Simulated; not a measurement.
System: K₂SO₄ (Pnma, No. 62). Method: r²SCAN (plane waves, PAW).

Settings: plane-wave cutoff 560 eV, 6×6×4 k mesh (along the axes of the cell as run), Fermi–Dirac smearing 0.01 eV, scalar-relativistic PAW data made under PBE.

Shape and atoms are relaxed at each volume.

The direct gap at Γ against volume; x = 100 ln(V/15.349 Å³). One gap is withheld.

```tsv
V (Å³/atom)	x	gap (eV)
14.735	-4.08	6.536
15.042	-2.02	6.409
15.349	0.00	6.287
15.656	1.98	6.169
15.963	3.92	?
```

### Question
Fit a straight line to the rows shown, give the volume deformation potential and predict the withheld gap.

### Answer
Means of the 4 rows: x̄ = -1.030, ȳ = 6.3502 eV. Σ(x − x̄)(y − ȳ) = -1.2354 and Σ(x − x̄)² = 20.404, so the slope is -0.0605 eV per unit of x, and dE_g/d ln V = 100 × (-0.0605) eV. At x = 3.92: 6.3502 + (-0.0605) × (3.92 − (-1.030)) = 6.051 eV. The run gives 6.054 eV, 0.003 eV above the line.

Note: the relaxation could not lower the start's symmetry, so the cell can be a saddle point above a distorted one; the bulk modulus comes from volumes at which shape and atoms were relaxed.
